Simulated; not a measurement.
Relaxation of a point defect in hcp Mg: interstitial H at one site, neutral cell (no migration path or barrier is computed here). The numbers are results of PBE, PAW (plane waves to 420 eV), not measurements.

Input file:

Input:
```yaml
crystal:
  lattice:
    - [9.59705079, 0.0, 0.0]
    - [-4.7985254, 8.31128979, 0.0]
    - [0.0, 0.0, 10.3581739]
  atoms:
    - { symbol: Mg, position: [0.1117833, 0.2229167, 0.1242998] }
    - { symbol: Mg, position: [0.1101415, 0.2231666, 0.6247147] }
    - { symbol: Mg, position: [0.1185234, 0.5604926, 0.118642] }
    - { symbol: Mg, position: [0.1103671, 0.5567016, 0.6262295] }
    - { symbol: Mg, position: [0.1111226, 0.8892091, 0.1258785] }
    - { symbol: Mg, position: [0.111507, 0.8905225, 0.6242075] }
    - { symbol: Mg, position: [0.4437055, 0.2226898, 0.1249335] }
    - { symbol: Mg, position: [0.4446503, 0.2233328, 0.6254212] }
    - { symbol: Mg, position: [0.4444414, 0.5556586, 0.1237704] }
    - { symbol: Mg, position: [0.4443817, 0.5562099, 0.6235913] }
    - { symbol: Mg, position: [0.4438213, 0.8894852, 0.1253515] }
    - { symbol: Mg, position: [0.4436775, 0.8891942, 0.6238293] }
    - { symbol: Mg, position: [0.7786613, 0.2235565, 0.1253095] }
    - { symbol: Mg, position: [0.7772849, 0.2229686, 0.6240733] }
    - { symbol: Mg, position: [0.7778836, 0.5565305, 0.1246475] }
    - { symbol: Mg, position: [0.7780379, 0.5565113, 0.6239948] }
    - { symbol: Mg, position: [0.7783458, 0.8891616, 0.1243762] }
    - { symbol: Mg, position: [0.777631, 0.8885696, 0.62456] }
    - { symbol: Mg, position: [0.2226925, 0.1117586, 0.3752227] }
    - { symbol: Mg, position: [0.2222144, 0.112646, 0.8745326] }
    - { symbol: Mg, position: [0.2180833, 0.4374759, 0.3813638] }
    - { symbol: Mg, position: [0.222291, 0.4460083, 0.8755975] }
    - { symbol: Mg, position: [0.2333867, 0.7873249, 0.3780509] }
    - { symbol: Mg, position: [0.2225575, 0.7780222, 0.8752852] }
    - { symbol: Mg, position: [0.5557414, 0.1109265, 0.3748288] }
    - { symbol: Mg, position: [0.555143, 0.1118287, 0.8753212] }
    - { symbol: Mg, position: [0.5569046, 0.4458479, 0.3745819] }
    - { symbol: Mg, position: [0.5553607, 0.4456123, 0.8748895] }
    - { symbol: Mg, position: [0.5563331, 0.7790957, 0.3755023] }
    - { symbol: Mg, position: [0.5560186, 0.7779118, 0.8747798] }
    - { symbol: Mg, position: [0.8889338, 0.1122561, 0.3750041] }
    - { symbol: Mg, position: [0.8888695, 0.1112095, 0.8751325] }
    - { symbol: Mg, position: [0.8841569, 0.4393206, 0.3701021] }
    - { symbol: Mg, position: [0.8891741, 0.445211, 0.8753425] }
    - { symbol: Mg, position: [0.8887412, 0.7775254, 0.3748033] }
    - { symbol: Mg, position: [0.8892816, 0.7785378, 0.8751148] }
    - { symbol: H, position: [0.1153941, 0.5607048, 0.3140392] }
  symmetry: { detect: false }
basis:
  ecutwfc: 420
  ecutrho_ratio: 4
  xc_grid: 2
kpoints:
  mp_grid: { grid: [3, 3, 3], shift: [0.0, 0.0, 0.5] }
hamiltonian:
  xc: pbe
  dispersion: none
  pseudopotentials: { kind: paw }
scf:
  occupations: { method: fermi_dirac, width: 0.1 }
  n_extra_bands: 32
  lower_state_search: "off"
relax:
  f_tol: 0.025
  max_steps: 70
  adjacent_minimum: "off"
  escape_saddle: false
output:
  forces: true
```

Output (shortened: later set-up and iteration lines, positions, band rows cut):

```
Relaxation: its limit of steps is 70 (relax.max_steps)
WARN dft: RAYON_NUM_THREADS=16 ignored (pool sized by the plan → 16); use --threads N
Pseudopotentials: kind: paw
Pseudopotential: Mg, paw, valence charge 10
Pseudopotential: H, paw, valence charge 1
Functional definition: PBE
Crystal: 37 atoms, lattice volume = 826.208 Å³
Basis set: ecut = 420 eV, 16145 PW (Γ), exchange–correlation on 144×144×144 points (8 copies of the dense FFT grid, shifted against one another)
Bands: 213, of which v1, the nominal top of the filled ones, is band 181 counted from 1 (180 counted from 0)
Symmetry: 1 space group operations
k-points: 14 of 27 (time reversal used)
Initial density: superposition of atomic densities (neutral atoms: chi_scale 0, normalization atom), corrected by the library's trained network
Initial wavefunctions: pseudopotential atomic-orbital guess
Eigensolver: davidson
Functional: x = pbe(κ = 0.804, μ = 0.2195149727645171), c = pbe(β = 0.06672455060314922)
SCF iter   1: F=—  HF=-69272.608734 eV  |F-HF|=—  |Δ(HF+E_count)|=         —  Δρ=9.49e-4  dr2=1.61e-2  ethr=1.77e-3  ⟨swp⟩=10.6  Hψ=12912  notcnv=0  defer=4
all-band conjugate gradients solve this SCF's bands
preconditioner: auto → Kerker (q_TF=auto, 2.377 Å⁻¹)
SCF iter   2: F=—  HF=-69272.611362 eV  |F-HF|=—  |Δ(HF+E_count)|=   2.63e-3  Δρ=6.66e-4  dr2=7.94e-3  ethr=4.45e-6  ⟨swp⟩=2.0  Hψ=3915  notcnv=0  defer=5
SCF iter   3: F=—  HF=-69272.610908 eV  |F-HF|=—  |Δ(HF+E_count)|=   4.54e-4  Δρ=1.17e-4  dr2=2.93e-4  ethr=2.20e-6  ⟨swp⟩=2.0  Hψ=3186  notcnv=0  defer=5
SCF iter   4: F=—  HF=-69272.610846 eV  |F-HF|=—  |Δ(HF+E_count)|=   6.15e-5  Δρ=3.89e-5  dr2=3.03e-5  ethr=8.13e-8  ⟨swp⟩=2.0  Hψ=3477  notcnv=0  defer=5
iter 5 did not close the SCF: its close was put off for the readings that it lacked (scf_convergence_deferred on its scf_iter line)
SCF iter   5: F=-69272.610843 eV  HF=-69272.610844 eV  |F-HF|=1.48e-6  |Δ(HF+E_count)|=   2.25e-6  Δρ=9.31e-6  dr2=1.94e-6  ethr=8.40e-9  ⟨swp⟩=2.0  Hψ=3494  notcnv=0  defer=5
SCF iter   6: F=-69272.610844 eV  HF=-69272.610844 eV  |F-HF|=1.82e-7  |Δ(HF+E_count)|=   3.79e-7  Δρ=2.90e-6  dr2=2.55e-7  ethr=5.39e-10  ⟨swp⟩=1.8  Hψ=7332  notcnv=0
SCF 1 converged in 6 iterations: F = -69272.610844 eV  dr2 = 2.55e-7
relax step   1: F+E_penalty+E_count = -69272.61084368 eV  Δ(F+E_penalty+E_count) = +0.000e0 eV  max|allowed force component| = 1.744e-1 eV/Å  Δτ_max = 0.0000 Å  (6 SCF iters, dr2 threshold 1.56e-5 eV, accepted)
density extrapolation: transplant  |δρ|_rms = 1.415e-2 e/Å³  SAD shift = 1.452e-1 e/Å³
SCF 2 converged in 5 iterations: F = -69272.651372 eV  dr2 = 2.82e-7
relax step   2: F+E_penalty+E_count = -69272.65137198 eV  Δ(F+E_penalty+E_count) = -4.053e-2 eV  max|allowed force component| = 5.370e-2 eV/Å  Δτ_max = 0.0762 Å  (5 SCF iters, dr2 threshold 1.90e-6 eV, accepted)
density extrapolation: transplant  |δρ|_rms = 1.419e-2 e/Å³  SAD shift = 3.518e-2 e/Å³
SCF 3 converged in 6 iterations: F = -69272.653448 eV  dr2 = 2.35e-8
relax step   3: F+E_penalty+E_count = -69272.65344807 eV  Δ(F+E_penalty+E_count) = -2.076e-3 eV  max|allowed force component| = 1.007e-2 eV/Å  Δτ_max = 0.0391 Å  (6 SCF iters, accepted)
SCF converged after 6 iterations
Free energy (F): -69272.653448 eV
Harris-Foulkes:  -69272.653448 eV  (|F-HF|=1.69e-8)
Internal energy: -69272.079776 eV  (E = F + TS)
E sigma→0 (E₀):  -69272.366612 eV
Entropy (-TS):   -0.573672 eV (-15.505 meV/atom)
Fermi energy:    5.656307 eV
--- Per-component energies (eV) ---
  E_band       = -12861.767892
  E_kinetic    = 2709.905119
  E_local      = -58314.343547  (includes V_loc(G=0)·N_el)
  E_nonlocal   = 3446.034207
  E_hartree    = 20823.523528
  E_xc         = -1032.855658
  E_vxc        = -1332.485243  (∫ρ·V_xc dr)
  E_paw        = -10531.110756  (= ΣΔE_a)
  E_vpaw       = -1017.922092  (= ΣTr[D̂ρ^β])
  E_aug_tail   = -0.001339  (compensation charges beyond the density's cutoff)
  E_ewald      = -26373.231330
  E_smearing   = -0.573672  (= −TS)
  E_closure    = 0.000000  (closes the sum)
  Σ components = -69272.653448   (vs F -69272.653448, Δ=0.00e0)
  [band-id]    e_kinetic+e_local+e_nonlocal+2·e_hartree+e_vxc+e_vpaw+e_augmentation_tail = -12861.765839   (vs E_band -12861.767892, Δ=2.05e-3)
--- Forces (eV/Å), atoms counted from 1 ---
  atom   1  Mg     0.00218501    -0.00198210     0.00123215
  atom   2  Mg    -0.00004349    -0.00037392     0.00066034
  atom   3  Mg    -0.00025980    -0.00067297     0.01006556
  atom   4  Mg    -0.00089636    -0.00027780    -0.00666572
  atom   5  Mg    -0.00321753     0.00311174     0.00021359
  atom   6  Mg    -0.00069557    -0.00028122    -0.00015784
  atom   7  Mg    -0.00063678    -0.00012165     0.00015560
  atom   8  Mg     0.00080121     0.00024901     0.00052654
  atom   9  Mg     0.00320761    -0.00164851     0.00133468
  atom  10  Mg     0.00106721    -0.00024379    -0.00039664
  atom  11  Mg     0.00263146     0.00478633    -0.00072053
  atom  12  Mg     0.00010993     0.00014923    -0.00001940
  atom  13  Mg    -0.00206725    -0.00467340    -0.00116096
  atom  14  Mg    -0.00102209     0.00044293    -0.00070584
  atom  15  Mg    -0.00440677     0.00119567     0.00015425
  atom  16  Mg     0.00047196     0.00031292    -0.00179584
  atom  17  Mg     0.00028458     0.00004636    -0.00017431
  atom  18  Mg     0.00063291    -0.00017698    -0.00129168
  atom  19  Mg     0.00096999     0.00170254    -0.00084312
  atom  20  Mg    -0.00149201     0.00092522    -0.00303414
  atom  21  Mg     0.00187096    -0.00118744     0.00082501
  atom  22  Mg     0.00197171    -0.00108945    -0.00157604
  atom  23  Mg     0.00042283     0.00075544     0.00299109
  atom  24  Mg    -0.00034929     0.00145813    -0.00240819
  atom  25  Mg    -0.00023309     0.00161148    -0.00063415
  atom  26  Mg     0.00111234    -0.00111185     0.00053272
  atom  27  Mg    -0.00106556    -0.00107436    -0.00049781
  atom  28  Mg     0.00038431     0.00047048    -0.00027807
  atom  29  Mg    -0.00122261    -0.00103564     0.00102007
  atom  30  Mg    -0.00019583     0.00089751    -0.00082822
  atom  31  Mg    -0.00050644     0.00396929    -0.00015301
  atom  32  Mg     0.00014614    -0.00010217     0.00061905
  atom  33  Mg    -0.00284760    -0.00266276     0.00363502
  atom  34  Mg    -0.00107191    -0.00028986    -0.00300051
  atom  35  Mg     0.00218448    -0.00256010     0.00035874
  atom  36  Mg     0.00026453    -0.00066655     0.00149306
  atom  37  H      0.00151110     0.00014769     0.00050951
  max |Σ_I F_I| component: 1.50e-5 eV/Å
--- Band table ---
  band table: none
--- Relaxed structure (3 steps of the walk, 3 accepted, 0 SCFs on fresh bases) ---
  F+E_penalty+E_count = -69272.65344807 eV   max|allowed force component| = 1.007e-2 eV/Å
```
